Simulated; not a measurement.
Base system: MgSe in the rock salt structure (space group Fm-3m, No. 225).

```
MgSe
1.0
    0.00000     2.72478     2.72478
    2.72478     0.00000     2.72478
    2.72478     2.72478     0.00000
Mg Se
1 1
Cartesian
  0.00000   0.00000   0.00000
  2.72478   2.72478   2.72478
```

Cartesian axes are those of the cell as printed.

All numbers come from PBEsol (plane waves to 420 eV, PAW, no spin-orbit coupling).

The change: an isotropic linear strain of +1.50 %; the atoms relax in the strained cell.

Question: Predict the stress tensor and what it implies for the stiffness.

Answer: Stress of the strained cell less that of the base (GPa, compression positive):
```
  -2.64    0.00    0.00
   0.00   -2.64    0.00
   0.00    0.00   -2.64
```

Then B = −ΔP/(ΔV/V₀) with ΔV/V₀ = 0.0457 gives secant stiffness values (nonlinear terms included at this strain): B ≈ 58 GPa.

As a check, the harmonic strain energy −½ V₀ Δσ:ε is 7.5 meV/atom; the computed energy rise is 7.9 meV/atom.

No phonon test of stability was made.

The program is a first-principles code.
